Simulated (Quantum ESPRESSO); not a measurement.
```xyz
2
Lattice="3.5937 0.0000 0.0000 0.0000 3.5937 0.0000 0.0000 0.0000 3.5937" Properties=species:S:1:pos:R:3 pbc="T T T"
Yb     0.0000     0.0000     0.0500
Zn     1.7969     1.7969     1.7969
```

Method of the run: PBEsol, SSSP 1.1.2 efficiency (PBE) pseudopotentials (plane waves; Quantum ESPRESSO).

The set-up and first iterations of a Quantum ESPRESSO log for YbZn (P4mm, 2 atoms in the cell):

```
     Message from routine iosys:
     BEWARE:  force calculation with tetrahedra (not recommanded)
     Message from routine iosys:
     BEWARE: stress calculation with tetrahedra (not recommanded)

     Message from routine setup:
     using ibrav=0 with symmetry is DISCOURAGED, use correct ibrav instead
     [opt_tetra]  Optimized tetrahedron method is used.
     G-vector sticks info
     --------------------
     sticks:   dense  smooth     PW     G-vecs:    dense   smooth      PW
     Sum        1473     741    221                42379    14939    2517

     bravais-lattice index     =            0
     lattice parameter (alat)  =       6.7911  a.u.
     unit-cell volume          =     313.2031 (a.u.)^3
     number of atoms/cell      =            2
     number of atomic types    =            2
     number of electrons       =        44.00
     number of Kohn-Sham states=           26
     kinetic-energy cutoff     =      50.0000  Ry
   [... lines left out ...]
                                                       1.100   1.100

     atomic species   valence    mass     pseudopotential
     Yb               24.00   173.05400     Yb( 1.00)
     Zn               20.00    65.38000     Zn( 1.00)

      8 Sym. Ops. (no inversion) found

   Cartesian axes

     site n.     atom                  positions (alat units)
         1        Yb     tau(   1) = (   0.0000000   0.0000000   0.0139130  )
         2        Zn     tau(   2) = (   0.5000000   0.5000000   0.5000000  )

   Crystallographic axes

     site n.     atom                  positions (cryst. coord.)
         1        Yb     tau(   1) = (  0.0000000  0.0000000  0.0139130  )
         2        Zn     tau(   2) = (  0.5000000  0.5000000  0.5000000  )

     number of k points=    75 (tetrahedron method)
                       cart. coord. in units 2pi/alat
        k(    1) = (   0.0000000   0.0000000   0.0000000), wk =   0.0027435
        k(    2) = (   0.0000000   0.0000000   0.1111111), wk =   0.0054870
        k(    3) = (   0.0000000   0.0000000   0.2222222), wk =   0.0054870
   [... 72 lines left out ...]

     Dense  grid:    42379 G-vectors     FFT dimensions: (  45,  45,  45)

     Smooth grid:    14939 G-vectors     FFT dimensions: (  32,  32,  32)

     Initial potential from superposition of free atoms

     starting charge      43.9958, renormalised to      44.0000
     Self-consistent Calculation

     iteration #  1     ecut=    50.00 Ry     beta= 0.70

---- Real-time Memory Report at c_bands before calling an iterative solver
           430 MiB given to the printing process from OS
            97 MiB allocation reported by mallinfo(arena+hblkhd)
------------------

     total energy              =   -1463.09105953 Ry
     estimated scf accuracy    <       0.48566368 Ry

     iteration #  2     ecut=    50.00 Ry     beta= 0.70

---- Real-time Memory Report at c_bands before calling an iterative solver
           494 MiB given to the printing process from OS
           117 MiB allocation reported by mallinfo(arena+hblkhd)
------------------

     total energy              =   -1456.99530099 Ry
     estimated scf accuracy    <      74.70457296 Ry

     iteration #  3     ecut=    50.00 Ry     beta= 0.70

---- Real-time Memory Report at c_bands before calling an iterative solver
           494 MiB given to the printing process from OS
           117 MiB allocation reported by mallinfo(arena+hblkhd)
------------------

     total energy              =   -1463.65219958 Ry
     estimated scf accuracy    <       0.41181979 Ry
```

Problem. The convergence threshold of the self-consistent cycle (conv_thr) is 1e-10 Ry. How does the run end?

Solution. The run ended unconverged after 100 iterations. The total energy had settled to all printed digits between the last two iterations, but the estimated accuracy, 6.4E-09 Ry, was still above the tight threshold of 1e-10 Ry. The log goes on:

```
   [... 95 blocks of this kind left out ...]

     iteration # 99     ecut=    50.00 Ry     beta= 0.70

---- Real-time Memory Report at c_bands before calling an iterative solver
           498 MiB given to the printing process from OS
           120 MiB allocation reported by mallinfo(arena+hblkhd)
------------------

     total energy              =   -1463.61934192 Ry
     estimated scf accuracy    <          6.5E-09 Ry

     iteration #100     ecut=    50.00 Ry     beta= 0.70

---- Real-time Memory Report at c_bands before calling an iterative solver
           498 MiB given to the printing process from OS
           120 MiB allocation reported by mallinfo(arena+hblkhd)
------------------

     total energy              =   -1463.61934192 Ry
     estimated scf accuracy    <          6.4E-09 Ry
     End of self-consistent calculation

     convergence NOT achieved after 100 iterations: stopping

   JOB DONE.
```

The starting cell comes from a database of computed structures (which also holds hypothetical and non-ambient phases and stackings), without a prior relaxation at this level. Its lattice was rescaled by up to half a per cent. One atom was moved a little off its site on purpose.

The run was DFT, PBEsol, plane waves, SSSP 1.1.2 efficiency (PBE) pseudopotentials. Main settings of its input:

```
key                                                            value
-----------  -------------------------------------------------------
ecutwfc                                                        50 Ry
ecutrho                                                       400 Ry
occupations                                           tetrahedra_opt
input_dft                                                     pbesol
potentials   {Yb: Yb.GGA-PBE-paw-v1.0.UPF, Zn: Zn_pbe_v1.uspp.F.UPF}
K_POINTS                                       automatic 9 9 9 0 0 0
conv_thr                                                    1e-10 Ry
```
